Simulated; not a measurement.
The parent structure is MgTe in the wurtzite structure (space group P6_3mc, No. 186; a = 4.6085 Å, c = 7.5007 Å).

It is then changed as follows: the cell is scaled by 1.0045 in all directions; the atoms relax in the strained cell.

Levels (PAW): PBE (420 eV, no spin-orbit coupling); r2SCAN (500 eV, no spin-orbit coupling); HSE06 (420 eV, no spin-orbit coupling); PBE+SOC (420 eV, spin-orbit coupling included).

One geometry, relaxed with PBE, under each level:

Notes on the quantities. electron mass: principal values.

The valence-band top lists the three highest levels at Γ (Kramers pairs under SOC), from the VBM. In wurtzite, zone-folded levels also lie near the top at Γ, so the third level under SOC need not be the split-off band, and its depth is not the spin-orbit splitting.

| level | band gap | lowest conduction level above the VBM at special points | valence-band top at Γ | electron mass | pressure |
|---|---|---|---|---|---|
| PBE | 2.31 eV | Γ 2.31 eV; M 3.19 eV; L 3.21 eV; A 3.35 eV | 0.00, -0.01, -0.01 eV | – | -0.45 GPa |
| r2SCAN | 3.00 eV | Γ 3.00 eV; M 3.64 eV; L 3.69 eV; A 3.98 eV | – | – | -1.16 GPa |
| HSE06 | 3.15 eV | Γ 3.15 eV; M 3.94 eV; L 3.98 eV | – | – | – |
| PBE+SOC | 2.05 eV | Γ 2.05 eV; M 2.92 eV; L 2.95 eV; A 3.09 eV | 0.00, 0.00, -0.49 eV | 0.15, 0.17, 0.17 mₑ | -0.42 GPa |

The other levels were not relaxed again; they use the same geometry. HSE06 gaps are upper bounds (no full band path). The spin-orbit shifts are approximate. With Te present, leaving out spin-orbit coupling can shift gaps and masses markedly. Effective masses come from finite differences of ±0.01 Å⁻¹. Relaxations can't break the symmetry they start with, and stability was not tested.
